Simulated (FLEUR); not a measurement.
FLEUR run on HgS (F-43m, 2 atoms in the cell): self-consistent single point.

Method: PBE, all-electron FLAPW (FLEUR), scalar-relativistic valence with spin-orbit coupling in second variation (FLEUR).

```xyz
2
Lattice="0.0000 2.9658 2.9658 2.9658 0.0000 2.9658 2.9658 2.9658 0.0000" Properties=species:S:1:pos:R:3 pbc="T T T"
Hg     0.0000     0.0000     0.0000
S      1.4829     1.4829     1.4829
```

Reference input (self-consistent single point, DFT, PBE, all-electron FLAPW (FLEUR), scalar-relativistic valence): Kmax = 4.5 1/bohr; GmaxXC = 15.8 1/bohr; xcFunctional = pbe; jspins = 1; l_soc = F; mode = hist; fermiSmearingEnergy = 0.00367493 Htr; mesh (inpgen div1-3) = 8 8 8; inpgen gamma flag = true; Gmax = 15.8 1/bohr; numbands = 0; maxIterBroyd = 99. This run's input differs from it in these lines:

```diff
@@ -15,2 +15,3 @@
 &kpt div1=8 div2=8 div3=8 gamma=t /
+&soc 0.0 0.0 /
 &end /
@@ -28,5 +29,5 @@
       <magnetism jspins="1"/>
-      <soc l_soc="F" theta="0.0" phi="0.0" spav="F"/>
+      <soc l_soc="T" theta="0.0" phi="0.0" spav="F"/>
       <expertModes spex="0" secvar="F"/>
-      <geometryOptimization l_f="T" forcealpha="1.0" forcemix="BFGS" epsdisp="0.00001" epsforce="0.00001"/>
+      <geometryOptimization l_f="F" forcealpha="1.0" forcemix="BFGS" epsdisp="0.00001" epsforce="0.00001"/>
       <ldaU l_linMix="F" mixParam="0.05" spinf="1.0"/>
```

The program printed (abridged):

```
 Iteration:     1   Distance:      12.91659074 me/bohr^3
 Iteration:     2   Distance:      11.69659767 me/bohr^3
 Iteration:     3   Distance:       5.76217878 me/bohr^3
 Iteration:     4   Distance:       1.98603405 me/bohr^3
 Iteration:     5   Distance:       0.94758815 me/bohr^3
   [... 13 lines left out ...]
 Iteration:    19   Distance:       0.00008872 me/bohr^3
 Iteration:    20   Distance:       0.00008519 me/bohr^3
 Iteration:    21   Distance:       0.00004178 me/bohr^3
 Iteration:    22   Distance:       0.00000199 me/bohr^3
 Run finished successfully
 Stop message:
   all done

[file out, last iteration]
             iter=     22
[...]
          total density-effective poten   -3.5408773545E+04
          total charge density-energy d   -3.9934598333E+02
 Updated energy parameters for spin:           1
[...]
 fermi energy and band-weighting factors:
   [... 7 lines left out ...]

[...]
FERMIE:
          first approx. to ef    (T=0)  :   0.424598 htr   (energy of the highest occ. eigenvalue)
          number of occ. states  (T=0)  :       3216
          first approx. to seigv (T=0)  : -14.805008 htr
          sum of weights of occ. states :  24.000000
          sum of semicore charge        :   0.000000 e
FERHIS:  Fermi-Energy by histogram:
          bandgap                     :   0.004221 htr
   [... lines left out ...]
          charge neutrality (T=0)     :   0.000000    (zero if the highest occ. eigenvalue is "entirely" occupied)
     EF_NEWTON:  Adjust Fermi-Energy by Newton-Method.
 Direct bandgap for spin            1 :    3.2139325700911492E-002  Htr
 ---->    free energy=                    -20061.0461605833 htr
   [... lines left out ...]
 TOTAL FORCE FOR ATOM TYPE=  2  X=  2.802   Y=  2.802   Z=  2.802
                       FX_TOT= 0.000000 FY_TOT= 0.000000 FZ_TOT= 0.000000
No new postions, force convergence required= 0.00001; max force distance= 0.00000
---->    distance of charge densities for spin  1                 it=   22:     0.000002 me/bohr**3
GENERALIZED ANDERSON MIXING: alpha=   0.05000 History-length=21
     ******* it= 22  is completed********
```

The run converged in 22 iterations. 

The starting cell comes from a database of computed structures (which also holds hypothetical and non-ambient phases and stackings), without a prior relaxation at this level. Its lattice was rescaled by a random factor within 2.5 % of one. Values depend on the basis (sphere radii, cutoffs, local orbitals), which need not be converged. No gap is read from this output. The log's line on a gap gives a spacing of levels on this mesh, which the program prints for metals too.

Cost on one core of a shared machine: roughly 10 min.
